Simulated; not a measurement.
Starting geometry of a relaxation of a model of amorphous Si32Y4O78 on silicon (001), as a relaxation without the moments of this run left it. It is a model cell: composition and starting density were chosen by hand.

```
Y2O39Si44
1.0
   10.94000     0.00000     0.00000
    0.00000    10.94000     0.00000
    0.00000     0.00000    23.21215
Si Y O
88 4 78
Direct
  0.02517   0.95632   0.00531
  0.27655   0.26758   0.02537
  0.97718   0.58156   0.00097
  0.22438   0.78028   0.03861
  0.45682   0.03852   0.00835
  0.73182   0.22221   0.01470
  0.47833   0.55548   0.01117
  0.77003   0.78425   0.01403
  0.12669   0.16183   0.07694
  0.38732   0.40917   0.07653
  0.10861   0.63071   0.07794
  0.37304   0.90057   0.07608
  0.60110   0.12196   0.07594
  0.84434   0.37251   0.06562
  0.61856   0.66587   0.06569
  0.88443   0.89639   0.07923
  0.97553   0.26516   0.12972
  0.23749   0.02131   0.13533
  0.99280   0.76229   0.13817
  0.24073   0.50860   0.13263
  0.49225   0.26121   0.13558
  0.74179   0.01209   0.13449
  0.49673   0.77153   0.13147
  0.72986   0.51297   0.12366
  0.10918   0.38201   0.18688
  0.36448   0.13668   0.19703
  0.11462   0.89335   0.19477
  0.36598   0.64408   0.18647
  0.62232   0.38319   0.19178
  0.85517   0.14656   0.19384
  0.62014   0.88324   0.19413
  0.86244   0.62681   0.18649
  0.97693   0.01219   0.25107
  0.22494   0.25860   0.25021
  0.99267   0.50988   0.24518
  0.24472   0.76803   0.24865
  0.49355   0.00743   0.25381
  0.75016   0.27378   0.26070
  0.48288   0.50730   0.24161
  0.74079   0.74483   0.24753
  0.08142   0.15240   0.31051
  0.35083   0.39289   0.30005
  0.13174   0.62377   0.30114
  0.38105   0.86447   0.31143
  0.61849   0.13332   0.31230
  0.90953   0.39713   0.32185
  0.62171   0.60636   0.30164
  0.85363   0.87857   0.30818
  0.94857   0.21783   0.42907
  0.19697   0.97424   0.40058
  0.02588   0.78180   0.34423
  0.25437   0.51956   0.36706
  0.41974   0.20358   0.33368
  0.70367   0.96929   0.37087
  0.51931   0.73909   0.36182
  0.73363   0.47783   0.36481
  0.86742   0.14504   0.82824
  0.13961   0.85130   0.74200
  0.33523   0.21969   0.68291
  0.74282   0.52919   0.48977
  0.30083   0.34308   0.90415
  0.61478   0.22581   0.67039
  0.76876   0.42312   0.83732
  0.99653   0.62060   0.50595
  0.60302   0.72610   0.85618
  0.76853   0.65724   0.76494
  0.85386   0.38038   0.67269
  0.31950   0.94594   0.64824
  0.81953   0.00236   0.94039
  0.02007   0.72740   0.80312
  0.49054   0.21442   0.78604
  0.71184   0.89924   0.49541
  0.57672   0.36427   0.92454
  0.89946   0.01048   0.71102
  0.79502   0.78110   0.65644
  0.95056   0.86703   0.55547
  0.47918   0.27157   0.45105
  0.44739   0.97887   0.87244
  0.47546   0.55316   0.46578
  0.10711   0.26622   0.83210
  0.36042   0.61640   0.89400
  0.26197   0.64553   0.54037
  0.21124   0.91038   0.52559
  0.05928   0.45806   0.39877
  0.73869   0.30263   0.42548
  0.13477   0.40934   0.71211
  0.00648   0.50983   0.88048
  0.22034   0.84993   0.83944
  0.47922   0.10421   0.57035
  0.58148   0.93264   0.74684
  0.53381   0.76188   0.56252
  0.84761   0.16455   0.57467
  0.11932   0.59130   0.54666
  0.03045   0.95446   0.73158
  0.49923   0.07571   0.82348
  0.59884   0.57447   0.51244
  0.11061   0.30756   0.76516
  0.05242   0.57361   0.93982
  0.63461   0.40918   0.86441
  0.81768   0.11014   0.98912
  0.22769   0.33287   0.96516
  0.48742   0.99870   0.93967
  0.86069   0.57149   0.52889
  0.01952   0.57928   0.43979
  0.29626   0.48433   0.88087
  0.32371   0.93700   0.57443
  0.32277   0.93560   0.36949
  0.35994   0.17700   0.74824
  0.58410   0.95808   0.53020
  0.35841   0.14975   0.00205
  0.92423   0.44498   0.01491
  0.49221   0.41994   0.43754
  0.88019   0.33974   0.60681
  0.24580   0.24542   0.85702
  0.46851   0.25671   0.65117
  0.03603   0.34059   0.44399
  0.66425   0.26410   0.95422
  0.66589   0.77006   0.62528
  0.01547   0.14870   0.83962
  0.45799   0.92422   0.67067
  0.60506   0.85720   0.38068
  0.05739   0.37266   0.87458
  0.48667   0.62543   0.85806
  0.22203   0.99969   0.46981
  0.09539   0.86430   0.39365
  0.21927   0.86223   0.68076
  0.61777   0.21570   0.44064
  0.34672   0.55369   0.50049
  0.83896   0.07966   0.76658
  0.85805   0.49445   0.88243
  0.75231   0.57548   0.42279
  0.23691   0.77329   0.50264
  0.81855   0.28565   0.82258
  0.14333   0.09677   0.37027
  0.79404   0.06114   0.87617
  0.74540   0.99230   0.43863
  0.91107   0.08801   0.65301
  0.70265   0.34049   0.68453
  0.81371   0.66132   0.69749
  0.59736   0.13261   0.72575
  0.63815   0.73163   0.77416
  0.73301   0.88545   0.96122
  0.29762   0.96364   0.86862
  0.07927   0.09227   0.01689
  0.75955   0.51261   0.78099
  0.29473   0.09649   0.64569
  0.56889   0.48031   0.96731
  0.43436   0.24206   0.51528
  0.38063   0.62923   0.96567
  0.96981   0.23898   0.34467
  0.48366   0.67567   0.42597
  0.84011   0.96293   0.53868
  0.86587   0.67897   0.98942
  0.05267   0.58817   0.82442
  0.35384   0.68411   0.59155
  0.78709   0.90350   0.70114
  0.74634   0.37914   0.49023
  0.97315   0.76871   0.50462
  0.08392   0.93729   0.56113
  0.91699   0.80042   0.61681
  0.38822   0.20701   0.40487
  0.07065   0.83042   0.85113
  0.27427   0.72614   0.87037
  0.13905   0.85931   0.99445
  0.51447   0.86069   0.84028
  0.96003   0.95433   0.94187
  0.44372   0.30378   0.91255
  0.65900   0.15544   0.61103
  0.23656   0.32703   0.67257
  0.87096   0.73565   0.80115
```

Level of theory: PBE, scalar-relativistic without spin-orbit coupling (plane waves to 420 eV, PAW). Sampling: the zone centre alone; Fermi-Dirac width 0.01 eV; collinear spin, started from moments on atoms (at the end a net moment of 0.0 μB, with unpaired spins of both signs, a broken-symmetry state; no other order was tried). One k-point is coarse where levels lie close to the Fermi energy, as here: forces can move by some tenths of an eV/Å on a denser mesh. The cell may change along c alone.

Neighbours within Si-Si 2.60 Å, Si-Y 3.09 Å, Si-O 2.12 Å, Y-Y 3.74 Å, Y-O 2.82 Å, O-O 1.58 Å count as bonded. Two cations that share two anions don't count as bonded, nor two that share one unless they lie closer than Si-Si 2.38 Å, Si-Y 3.01 Å, Y-Y 3.64 Å.

What does the relaxation do?

The energy falls by 0 meV/atom in 5 steps, and the largest force component goes from 0.08 to 0.027 eV/Å. The run converged. The volume changes by -0.1 %, to 2776.2 Å³ (the energy change holds a step of up to some meV/atom where a fresh plane-wave basis is taken at the new cell). Stress components of up to 1.6 GPa stay. Mean coordination at one set of cut-offs (metal atoms count anions alone where O, N, F or Cl are present; crystal and film together): Si 3.86 to 3.86, Y 5.00 to 5.00, O 2.17 to 2.17.

How do the atoms move (Å, apart from the cell's own change and a common shift)?


| atom | dx | dy | dz |
|---|---|---|---|
| Si51 | 0.04 | 0.03 | -0.04 |
| O125 | 0.01 | 0.01 | -0.01 |
| Si43 | 0.00 | -0.02 | 0.01 |
| Si50 | 0.01 | 0.01 | 0.01 |
| Si4 | -0.01 | 0.00 | 0.01 |
| O107 | 0.01 | 0.01 | 0.01 |
| O134 | 0.01 | 0.01 | 0.00 |
| Si36 | -0.01 | 0.00 | 0.01 |
| Si46 | -0.01 | 0.00 | -0.01 |
| O124 | 0.00 | 0.01 | 0.01 |
| Si53 | 0.01 | 0.00 | -0.01 |
| Si84 | -0.01 | 0.01 | -0.01 |
| Si22 | 0.00 | -0.01 | 0.00 |
| Si23 | 0.00 | -0.01 | 0.01 |
| Si11 | 0.00 | -0.01 | 0.00 |
| Si52 | 0.00 | -0.01 | 0.00 |
| O116 | 0.00 | 0.00 | -0.01 |
| Si31 | 0.00 | -0.01 | 0.01 |
| Si38 | 0.01 | 0.00 | -0.01 |
| Si13 | 0.00 | -0.01 | 0.00 |
| Si30 | 0.00 | -0.01 | 0.00 |
| O161 | 0.00 | 0.00 | -0.01 |
| O164 | 0.00 | 0.00 | 0.01 |
| O148 | -0.01 | 0.00 | 0.00 |
| Si48 | 0.01 | 0.00 | 0.00 |
| Si16 | -0.01 | -0.01 | 0.00 |
| Si26 | 0.00 | 0.00 | 0.01 |
| O151 | 0.00 | 0.01 | 0.01 |
| Si42 | 0.00 | 0.01 | -0.01 |
| Si45 | 0.01 | 0.00 | 0.00 |
| O132 | 0.00 | 0.01 | 0.00 |
| Si54 | 0.01 | 0.00 | 0.00 |
| Si17 | 0.00 | -0.01 | 0.00 |
| O149 | 0.00 | 0.00 | 0.01 |
| O153 | 0.00 | -0.01 | 0.00 |
| Si47 | -0.01 | 0.00 | 0.00 |
| Si83 | 0.00 | 0.00 | 0.01 |
| Si8 | 0.00 | -0.01 | 0.00 |
| Si28 | 0.00 | 0.00 | 0.00 |
| O120 | 0.00 | 0.01 | 0.00 |
| O104 | 0.01 | 0.00 | 0.00 |
| Si6 | 0.00 | -0.01 | 0.00 |
| Si44 | 0.00 | 0.00 | 0.01 |
| Si49 | 0.00 | 0.00 | 0.00 |
| Si5 | 0.00 | -0.01 | 0.00 |
| O93 | 0.00 | 0.00 | 0.00 |
| O102 | 0.00 | -0.01 | 0.00 |
| Si12 | 0.00 | 0.00 | 0.01 |
| O159 | 0.00 | 0.00 | 0.01 |
| O140 | 0.00 | 0.00 | 0.00 |
| O150 | 0.00 | 0.00 | 0.00 |
| Si56 | 0.00 | 0.01 | 0.00 |
| Si39 | 0.00 | 0.00 | -0.01 |
| Si15 | 0.00 | -0.01 | 0.00 |
| O136 | 0.00 | 0.01 | 0.00 |
| Si68 | 0.00 | 0.00 | 0.00 |
| O110 | 0.00 | -0.01 | 0.00 |
| O131 | 0.00 | 0.00 | 0.00 |
| Si14 | 0.00 | -0.01 | 0.00 |
| Si10 | 0.00 | -0.01 | 0.00 |
| O142 | 0.00 | 0.00 | 0.00 |
| Si85 | 0.00 | 0.00 | 0.00 |
| O158 | 0.00 | 0.00 | 0.00 |
| Si1 | 0.00 | 0.00 | 0.00 |
| O127 | 0.00 | 0.00 | 0.00 |
| Si7 | 0.00 | 0.00 | 0.00 |
| O106 | 0.00 | 0.00 | 0.00 |
| Si72 | 0.00 | 0.00 | 0.00 |
| O103 | 0.00 | 0.01 | 0.00 |
| O168 | 0.00 | 0.00 | 0.00 |
| Si35 | 0.00 | 0.00 | 0.00 |
| O163 | 0.00 | 0.00 | 0.00 |
| O115 | 0.00 | 0.00 | 0.00 |
| Y90 | 0.00 | 0.00 | 0.00 |
| Si81 | 0.00 | 0.00 | 0.00 |
| Si21 | 0.00 | 0.00 | 0.00 |
| O121 | 0.00 | 0.00 | 0.00 |
| Si20 | 0.00 | 0.00 | 0.00 |
| O111 | 0.00 | 0.00 | 0.00 |
| Si24 | 0.00 | 0.00 | 0.00 |
| Si25 | 0.00 | 0.00 | 0.00 |
| Si37 | 0.00 | 0.00 | 0.00 |
| O144 | 0.00 | 0.00 | 0.00 |
| O100 | 0.00 | 0.00 | 0.00 |
| Si69 | 0.00 | 0.00 | 0.00 |
| O166 | 0.00 | 0.00 | 0.00 |
| Y92 | 0.00 | 0.00 | 0.00 |
| Si9 | 0.00 | 0.00 | 0.00 |
| Si34 | 0.00 | 0.00 | 0.00 |
| O123 | 0.00 | 0.00 | 0.00 |
| O109 | 0.00 | 0.00 | 0.00 |
| Si86 | 0.00 | 0.00 | 0.00 |
| Y91 | 0.00 | 0.00 | 0.00 |
| Si3 | 0.00 | 0.00 | 0.00 |
| Si2 | 0.00 | 0.00 | 0.00 |
| O97 | 0.00 | 0.00 | 0.00 |
| O126 | 0.00 | 0.00 | 0.00 |
| Y89 | 0.00 | 0.00 | 0.00 |
| O101 | 0.00 | 0.00 | 0.00 |
| O165 | 0.00 | 0.00 | 0.00 |
| O147 | 0.00 | 0.00 | 0.00 |
| O105 | 0.00 | 0.00 | 0.00 |
| Si55 | 0.00 | 0.00 | 0.00 |
| Si40 | 0.00 | 0.00 | 0.00 |
| Si33 | 0.00 | 0.00 | 0.00 |
| Si64 | 0.00 | 0.00 | 0.00 |
| Si77 | 0.00 | 0.00 | 0.00 |
| Si65 | 0.00 | 0.00 | 0.00 |
| O152 | 0.00 | 0.00 | 0.00 |
| O138 | 0.00 | 0.00 | 0.00 |
| Si32 | 0.00 | 0.00 | 0.00 |
| O155 | 0.00 | 0.00 | 0.00 |
| O117 | 0.00 | 0.00 | 0.00 |
| O118 | 0.00 | 0.00 | 0.00 |
| Si18 | 0.00 | 0.00 | 0.00 |
| Si82 | 0.00 | 0.00 | 0.00 |
| Si62 | 0.00 | 0.00 | 0.00 |
| O169 | 0.00 | 0.00 | 0.00 |
| Si78 | 0.00 | 0.00 | 0.00 |
| Si76 | 0.00 | 0.00 | 0.00 |
| Si60 | 0.00 | 0.00 | 0.00 |
| O137 | 0.00 | 0.00 | 0.00 |
| O112 | 0.00 | 0.00 | 0.00 |
| O157 | 0.00 | 0.00 | 0.00 |
| O146 | 0.00 | 0.00 | 0.00 |
| Si80 | 0.00 | 0.00 | 0.00 |
| O135 | 0.00 | 0.00 | 0.00 |
| Si74 | 0.00 | 0.00 | 0.00 |
| Si71 | 0.00 | 0.00 | 0.00 |
| O154 | 0.00 | 0.00 | 0.00 |
| O141 | 0.00 | 0.00 | 0.00 |
| Si59 | 0.00 | 0.00 | 0.00 |
| O167 | 0.00 | 0.00 | 0.00 |
| O128 | 0.00 | 0.00 | 0.00 |
| Si27 | 0.00 | 0.00 | 0.00 |
| Si73 | 0.00 | 0.00 | 0.00 |
| O95 | 0.00 | 0.00 | 0.00 |
| O129 | 0.00 | 0.00 | 0.00 |
| O162 | 0.00 | 0.00 | 0.00 |
| Si87 | 0.00 | 0.00 | 0.00 |
| Si88 | 0.00 | 0.00 | 0.00 |
| Si70 | 0.00 | 0.00 | 0.00 |
| O156 | 0.00 | 0.00 | 0.00 |
| O143 | 0.00 | 0.00 | 0.00 |
| Si61 | 0.00 | 0.00 | 0.00 |
| O130 | 0.00 | 0.00 | 0.00 |
| O99 | 0.00 | 0.00 | 0.00 |
| Si41 | 0.00 | 0.00 | 0.00 |
| Si79 | 0.00 | 0.00 | 0.00 |
| Si66 | 0.00 | 0.00 | 0.00 |
| Si67 | 0.00 | 0.00 | 0.00 |
| O113 | 0.00 | 0.00 | 0.00 |
| Si75 | 0.00 | 0.00 | 0.00 |
| O98 | 0.00 | 0.00 | 0.00 |
| O170 | 0.00 | 0.00 | 0.00 |
| O139 | 0.00 | 0.00 | 0.00 |
| O122 | 0.00 | 0.00 | 0.00 |
| O114 | 0.00 | 0.00 | 0.00 |
| O160 | 0.00 | 0.00 | 0.00 |
| Si29 | 0.00 | 0.00 | 0.00 |
| O119 | 0.00 | 0.00 | 0.00 |
| O108 | 0.00 | 0.00 | 0.00 |
| Si63 | 0.00 | 0.00 | 0.00 |
| O96 | 0.00 | 0.00 | 0.00 |
| O94 | 0.00 | 0.00 | 0.00 |
| Si57 | 0.00 | 0.00 | 0.00 |
| O133 | 0.00 | 0.00 | 0.00 |
| Si19 | 0.00 | 0.00 | 0.00 |
| O145 | 0.00 | 0.00 | 0.00 |
| Si58 | 0.00 | 0.00 | 0.00 |
